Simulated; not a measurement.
Start from BeTe in the zinc blende structure (space group F-43m, No. 216; a = 5.605 Å). Axes: x, y, z lie along the cube axes.

The change: a pure shear with ε_yz = ε_zy = -0.0197, atoms relaxed at fixed cell.

Levels (PAW, earlier PAW set): PBEsol (420 eV, no spin-orbit coupling); r2SCAN (500 eV, scalar-relativistic without spin-orbit coupling).

The geometry is relaxed with PBEsol.

| Item | Result |
|---|---|
| PBEsol smallest direct gap | 3.23 eV |
| PBEsol band gap | 1.58 eV |
| PBEsol width of the top valence band | 3.47 eV |
| PBEsol pressure | 0.06 GPa |

With r2SCAN at the same geometry, the smallest direct gap grows by 0.418 eV (3.23 eV → 3.64 eV); the band gap increases by 0.44 eV (1.58 eV → 2.02 eV); the width of the top valence band goes up by 0.08 eV to 3.55 eV; the pressure goes up by 1.749 GPa (0.06 GPa → 1.80 GPa).

Single points use the geometry relaxed with PBEsol. Their cutoffs differ, which shifts pressures a little. Spin-orbit coupling, missing from the scalar runs, can matter with Te. The cells carry an imposed strain or load. No phonon test of stability was made.
